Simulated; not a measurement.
The parent structure is BaTiO₃ (space group R3m, No. 160; a = 5.635 Å, c = 6.926 Å (hexagonal axes)).

Perturbation: a hydrostatic pressure of 5 GPa.

Levels (PAW, earlier PAW set): PBEsol (420 eV, scalar-relativistic without spin-orbit coupling); PBEsol+SOC (420 eV, spin-orbit coupling included).

The geometry is relaxed with PBEsol.

| Property | Result |
|---|---|
| PBEsol gap character | indirect, T → Γ |
| PBEsol smallest direct gap | 2.22 eV |
| PBEsol lowest conduction level above the VBM at special points | Γ 2.08 eV; L 2.25 eV; S₀ 3.91 eV; S₂ 3.91 eV |

Question: What does PBEsol+SOC give at this geometry for the gap character, smallest direct gap and lowest conduction level above the VBM at special points?

Answer: The gap character stays indirect, in effect T → Γ (the valence maximum is labelled H₂, a point that all but coincides with T in this nearly cubic cell); the smallest direct gap decreases by 0.06 eV to 2.16 eV; the lowest conduction level above the VBM at special points goes from Γ 2.08 eV; L 2.25 eV; S₀ 3.91 eV; S₂ 3.91 eV to Γ 2.07 eV; L 2.24 eV; S₀ 3.90 eV; S₂ 3.90 eV.

Single points use the geometry relaxed with PBEsol. Differences between runs with and without spin-orbit coupling are approximate. Load acts through the strain it causes; cell and atoms are relaxed under it. Stability against distortions was not tested. No other phases were tried under pressure. The runs without spin-orbit coupling are not spin-polarised. This is not the structure that BaTiO3 has at room temperature and ambient pressure.
